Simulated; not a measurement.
Cell and atoms of amorphous In11Ga11Zn11O47 on bcc Mo (110): Atoms 1 to 48 are the crystal's; the lateral cell is the crystal's, and c was relaxed. No test for moments was run.

```
Ga11In11Mo48Zn11O47
1.0
    9.48245     0.00000     0.00000
    0.00000     8.94014     0.00000
    0.00000     0.00000    20.60395
Mo In Ga Zn O
48 11 11 11 47
Cartesian
  0.03810   0.04308   0.46550
  1.69802   2.36140   0.02911
  0.01376   4.64436   0.32671
  1.61095   6.77530   0.16893
  3.13859   0.15467   0.20248
  4.79173   2.43129   0.37463
  3.17218   4.62321   0.25465
  4.75671   6.80409   0.38554
  6.35173   0.12251   0.29893
  8.01066   2.35269   0.22417
  6.38186   4.61541   0.23475
  7.90889   6.81255   0.16427
  1.59841   0.12545   2.44429
  0.00789   2.37164   2.44253
  1.56455   4.58086   2.43031
  0.01158   6.81135   2.50020
  4.74965   0.15202   2.49293
  3.14932   2.36180   2.47936
  4.73154   4.58808   2.55172
  3.18187   6.83476   2.48069
  7.90329   0.12923   2.45569
  6.34257   2.37886   2.49106
  7.89643   4.59059   2.46222
  6.32680   6.82247   2.48858
  9.46911   0.14431   4.63881
  1.58024   2.36005   4.69204
  9.46735   4.56922   4.71416
  1.57664   6.80047   4.69367
  3.14261   0.13272   4.72252
  4.71306   2.35737   4.78372
  3.14437   4.57602   4.75569
  4.73474   6.85075   4.71678
  6.29147   0.16430   4.68553
  7.89367   2.37910   4.70509
  6.29937   4.56500   4.76256
  7.88386   6.79465   4.70428
  1.53676   0.08419   6.81677
  9.46582   2.26276   6.95938
  1.40040   4.54995   6.89000
  0.00320   6.90731   6.78645
  4.69919   0.12025   6.90696
  3.11404   2.34667   7.06048
  4.59013   4.67511   6.86003
  3.10132   6.78089   7.10172
  7.84385   0.09867   6.79273
  6.44677   2.34329   7.06880
  7.87247   4.56490   6.98676
  6.29900   6.90259   6.89807
  9.43428   0.10713   9.15492
  1.40460   5.43942  15.41311
  8.77784   3.18231   9.69810
  8.77337   3.06279  13.36087
  3.37590   2.12922  17.61035
  7.55767   0.29964  12.21049
  4.80156   2.65802  10.13560
  9.31950   8.63426  15.01728
  1.94570   5.50320   9.68099
  6.20884   1.91514  15.09012
  7.62922   5.58736  17.32409
  1.63624   5.26736  18.48486
  8.84265   6.05761  12.39866
  7.86565   8.88746  17.84421
  4.42353   0.96302  12.70494
  2.51829   2.55899  14.63018
  1.50206   1.96595  11.52829
  0.02582   2.74514  17.34807
  1.59295   7.75733  11.96082
  6.38460   2.58509  17.94680
  6.41771   7.20080  14.45379
  3.13857   8.39689   9.24228
  5.03519   8.12476  17.55029
  1.71535   8.51078  17.51230
  3.05809   4.33165  12.27448
  6.16681   8.62985   9.18543
  3.38889   8.20729  14.94810
  6.30188   4.61917  12.22948
  4.42522   6.98703  12.27687
  4.78140   5.95994   9.34780
  4.45025   5.01605  15.77049
  4.59415   5.43380  18.64960
  8.07177   6.31819   9.80213
  2.67026   6.18409  11.78190
  0.08684   4.98206  13.76759
  9.45071   0.63117  17.11470
  1.34355   3.68413  10.71894
  8.01912   4.68869  11.14030
  1.70153   0.21904  10.62059
  7.82010   7.17824  15.69608
  4.65087   6.59150  14.44329
  3.47948   0.07630  16.78714
  5.56407   6.23375  17.13007
  3.88071   1.15388   8.69776
  6.57353   2.58772   8.95755
  1.21932   2.00320  13.45075
  6.73320   5.62115   8.49259
  3.37869   2.34403  11.78009
  8.14975   1.22856  14.27346
  7.77413   3.05485  16.70444
  7.73555   8.27856  10.31590
  7.88368   7.24698  18.73695
  4.66865   7.74248  10.36685
  4.81415   4.67384  10.99221
  1.44983   7.19888  18.86034
  6.72018   3.50166  13.73288
  2.89191   5.40333  17.05492
  0.20442   4.86334  17.19734
  5.02835   3.17805  16.55568
  2.52603   3.53837  19.12615
  2.95960   4.35201  14.31228
  4.09533   1.59807  14.46952
  5.97474   8.90006  13.70595
  6.69538   4.28633  18.86243
  9.45826   3.00394  19.41000
  9.39058   5.42242   8.17732
  1.68571   2.61172  16.34621
  4.92702   2.10878  19.05181
  2.18893   0.95379  19.16883
  9.45942   7.89750  12.97409
  5.78447   1.29894  11.45367
  6.99750   6.49594  12.79338
  3.13532   8.50453  12.94829
  1.53537   7.55488  15.54119
  8.93804   1.86119  11.48484
  0.36852   6.61725  10.77191
  3.87540   3.59882   8.40645
  6.35610   0.60127  16.92121
  4.79430   8.32368  19.60176
  7.41640   1.17606  19.25402
```

Computed with PBE, scalar-relativistic without spin-orbit coupling (plane waves to 420 eV, PAW).

The film was packed at random, melted and quenched on the CHGNet potential while the crystal's atoms were held, annealed with the faces free, and all was then relaxed with DFT. O atoms were pushed apart under 1.9 Å during the dynamics, to hinder bonds among them. The hot cell started wider than the set density and was brought back towards it in steps. It is the lowest in DFT energy of 8 quenches. It is a model cell: composition and starting density were chosen by hand. No dispersion term was used.

Bonds are counted up to Mo-Mo 3.04 Å, Mo-In 3.08 Å, Mo-Ga 2.86 Å, Mo-Zn 2.86 Å, Mo-O 2.42 Å, In-In 3.12 Å, In-Ga 2.90 Å, In-Zn 2.90 Å, In-O 2.68 Å, Ga-Ga 2.68 Å, Ga-Zn 2.68 Å, Ga-O 2.40 Å, Zn-Zn 2.68 Å, Zn-O 2.54 Å, O-O 1.58 Å. Two cations that share two anions don't count as bonded, nor two that share one unless they lie closer than Mo-Mo 2.95 Å, Mo-In 3.00 Å, Mo-Ga 2.78 Å, Mo-Zn 2.78 Å, In-In 3.04 Å, In-Ga 2.82 Å, In-Zn 2.82 Å, Ga-Ga 2.61 Å, Ga-Zn 2.61 Å, Zn-Zn 2.61 Å.

Task: Which bonds join crystal and film, and how many per nm² of interface (two interfaces a cell)?

Result: Mo-O: 26 (15.3 per nm²), Mo-Zn: 4 (2.4 per nm²), Mo-In: 4 (2.4 per nm²), Mo-Ga: 2 (1.2 per nm²).

Task: Give the coordination and bond lengths of the film's atoms.

Result: 
```yaml
Mean coordination of In by anions: 5.09 (1 with 2, 2 with 4, 3 with 5, 4 with 6, 1 with 7); 5 close contacts or bonds to cations besides
Mean coordination of Ga by anions: 4.55 (1 with 3, 4 with 4, 5 with 5, 1 with 6); 2 close contacts or bonds to cations besides
Mean coordination of Zn by anions: 4.09 (1 with 2, 2 with 3, 3 with 4, 5 with 5); 5 close contacts or bonds to cations besides
Mean coordination of O: 3.77 (12 with 3, 34 with 4, 1 with 5)
Mean In-O bond: 2.233 Å (spread 0.108 Å, 56 counted)
Mean Ga-O bond: 1.963 Å (spread 0.091 Å, 50 counted)
Mean Zn-O bond: 2.094 Å (spread 0.128 Å, 45 counted)
Bond angle at In: mean 104.2°, spread 30.1°
Bond angle at Ga: mean 106.6°, spread 23.9°
Bond angle at Zn: mean 106.3°, spread 25.0°
Bond angle at O: mean 110.1°, spread 19.4°
```
